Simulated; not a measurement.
System: Te vacancy in rhombohedral GeTe (neutral cell). Computed with PBE, PAW (plane waves to 420 eV).

Cell of 54 host sites held at the relaxed PBE lattice; one k-point at (0.125, 0.250, 0.250); Fermi-Dirac width 0.01 eV, spin-restricted; finite-size errors left in. Static, classical nuclei. Spin-orbit coupling is left out. The charge state is imposed; whether it is stable for some Fermi level was not computed. Forms of the defect that were not tried may lie lower.

Barriers: single points on a 2×2×2 k-point mesh shifted by half a step along c at the bands' geometries (they differ from the bands' own by up to 0.16 eV, and are uncertain by about as much).

The step: a nearby Te atom hops onto the vacant site (strongly reconstructed ends); the atom moves 4.39 Å along (-0.68, -0.34, -0.33) of the unit cell; at the start one Ge stands off the lattice site; at the end one Ge stands off the lattice site; the moving atom starts with neighbours Ge at 2.85, Ge at 2.88, Ge at 2.91, Ge at 3.12, Ge at 3.18, Ge at 3.21 Å and ends with Ge at 2.83, Ge at 2.85, Ge at 2.89, Ge at 3.21, Ge at 3.23, Ge at 3.35 Å.

Task: Predict the migration barrier of this step from PBE, PAW.

Result: 163 kJ/mol, the same both ways. At the saddle the moving atom has neighbours Ge at 2.73, Ge at 2.77, Ge at 2.78, Ge at 3.49 Å. The saddle point's order was not checked.
